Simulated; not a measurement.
Step 5 of the relaxation of O vacancy in alpha quartz, charge +1: positions (Å) and forces (eV/Å). Computed with PBE, PAW (plane waves to 420 eV). 2×2×2 Γ-centred k-points, spin-polarised from a moment of 1 μB. The relaxation began from the geometry relaxed at the charge before, with small random moves. Other starts of this defect can end lower.

```
71
Lattice="10.0423 0.0000 0.0000 -5.0211 8.6968 0.0000 0.0000 0.0000 11.0190" Properties=species:S:1:pos:R:3:forces:R:3 pbc="T T T"
Si    -1.1640     2.1605     1.8357   -0.0291   -0.2066   -0.2483
Si     2.4610    -0.1204     3.6412    0.0034   -0.0035   -0.0265
Si     1.3506     2.3197     0.0032   -0.0643    0.0504   -0.0345
O      0.3001     1.9223     1.2316    0.0687    0.0529    0.0646
O      1.5481     0.8507     4.5592    0.0026    0.0101   -0.0195
O      0.8492     3.3553     4.5055   -0.0493   -0.0378   -0.0409
O      3.3086     0.6969     2.5195    0.0004   -0.0021    0.0110
O      2.7976     2.5633     0.6799    0.0256   -0.0001    0.0022
Si    -1.2215     2.0973     7.3439   -0.0409    0.0138    0.0535
Si     2.3255     0.0098     9.1991    0.0161   -0.0272   -0.0346
Si     1.3343     2.1377     5.5031   -0.0025   -0.0317    0.0250
O     -1.0549     3.2664     8.4638   -0.0015   -0.0041   -0.0036
O      0.1983     1.8247     6.6056    0.0155   -0.0055   -0.0202
O      1.3708     1.1098     9.9415   -0.0233    0.0156    0.0233
O      0.8060     3.6846    10.3485    0.0267   -0.0154   -0.0130
O      3.2399     0.7264     8.0577   -0.0157   -0.0117    0.0122
O      2.7061     2.6049     6.2318   -0.0236   -0.0007   -0.0347
Si    -3.7222     6.3721     1.8006    0.0194    0.0113    0.0034
Si    -0.0625     4.3230     3.6263    0.1757    0.1803    0.1563
Si    -1.2233     6.6405    -0.0213   -0.0297   -0.0246   -0.0205
O     -3.5764     7.5392     2.9206    0.0033    0.0126    0.0243
O     -2.2790     6.0886     1.0959   -0.0170    0.0165    0.0068
O     -1.1037     5.1792     4.4967   -0.0384   -0.0907   -0.0986
O     -1.5077     7.7881     4.5956   -0.0031   -0.0164    0.0344
O      0.7938     5.1574     2.5636   -0.0602   -0.0387   -0.0572
O      0.2035     6.9537     0.7001    0.0425   -0.0021    0.0313
Si    -3.7027     6.4234     7.3480   -0.0265   -0.0129    0.0035
Si    -0.1018     4.3712     9.1778   -0.0034   -0.0143   -0.0177
Si    -1.1589     6.5013     5.5066    0.0435    0.0393    0.0252
O     -3.6334     7.5830     8.4916    0.0123   -0.0075   -0.0059
O     -2.2391     6.1938     6.6691    0.0196    0.0055   -0.0284
O     -1.0539     5.4978     9.8549   -0.0025    0.0237   -0.0001
O     -1.7398     8.0241    10.3253    0.0125   -0.0003    0.0049
O      0.8941     5.0357     8.0800   -0.0076    0.0055    0.0194
O      0.3072     6.7580     6.1538   -0.0521    0.0096   -0.0265
Si     3.8289     2.0807     1.8505   -0.0364   -0.0127    0.0025
Si     7.4226     0.0660     3.7459    0.0029    0.0878    0.0751
Si     6.3226     2.3197     0.0190   -0.0062    0.0065   -0.0086
O      3.9048     3.2331     2.9950    0.0136    0.0239   -0.0107
O      5.2947     1.8392     1.1802   -0.0023    0.0024    0.0058
O      6.3856     1.0919     4.4420    0.0009   -0.0358   -0.0209
O      5.8187     3.6589     4.8085   -0.0040    0.0243   -0.0135
O      8.4461     0.9698     2.8042   -0.0082    0.0259    0.0994
O      7.7848     2.6196     0.7558    0.0152    0.1112    0.0763
Si     3.7676     2.1009     7.3697    0.0461    0.0199    0.0620
Si     7.4041     0.0222     9.1825    0.0320   -0.0140   -0.0054
Si     6.2769     2.2868     5.5493    0.0027    0.0075    0.0264
O      3.9311     3.2447     8.5109   -0.0073   -0.0023   -0.0089
O      5.2066     1.8145     6.6744    0.0118   -0.0069   -0.0181
O      6.4924     1.1487     9.9292   -0.0255    0.0287    0.0247
O      5.8477     3.6952    10.3278    0.0138   -0.0196    0.0250
O      8.3557     0.7195     8.0650   -0.0057   -0.0023   -0.0090
O      7.7312     2.5590     6.2243    0.0013   -0.0083    0.0178
Si     1.3265     6.5088     1.7756   -0.0335   -0.0253   -0.0308
Si     4.8753     4.3498     3.6730    0.0046   -0.0268    0.0088
Si     3.8136     6.6226    -0.0373    0.0301    0.0210   -0.0497
O      1.5694     7.7135     2.8368   -0.0069   -0.0215   -0.0094
O      2.7203     6.1086     1.0603   -0.0405   -0.0117    0.0258
O      3.9341     5.4875     4.3553    0.0124   -0.0045   -0.0107
O      3.3299     8.0187     4.8396   -0.0120    0.0104   -0.0291
O      5.8384     4.9934     2.5213   -0.0042   -0.0160    0.0075
O      5.2380     6.8815     0.6982    0.0133   -0.0256    0.0013
Si     1.3595     6.4125     7.3557    0.0127   -0.0334   -0.0019
Si     4.9099     4.3628     9.1660   -0.0160   -0.0055   -0.0324
Si     3.8491     6.6297     5.5154   -0.0158   -0.0117    0.0272
O      1.4206     7.6267     8.4467    0.0060    0.0013   -0.0072
O      2.8131     6.1553     6.6774    0.0220    0.0163    0.0006
O      3.9551     5.4955     9.8266   -0.0015    0.0160    0.0159
O      3.3157     8.0260    10.3270   -0.0084   -0.0322   -0.0079
O      5.8681     5.0191     8.0237   -0.0025    0.0214    0.0081
O      5.3070     6.8862     6.1789   -0.0004   -0.0025   -0.0067
```

The cell's energy here lies 0.013 eV above the relaxed end, reached after 10 steps.
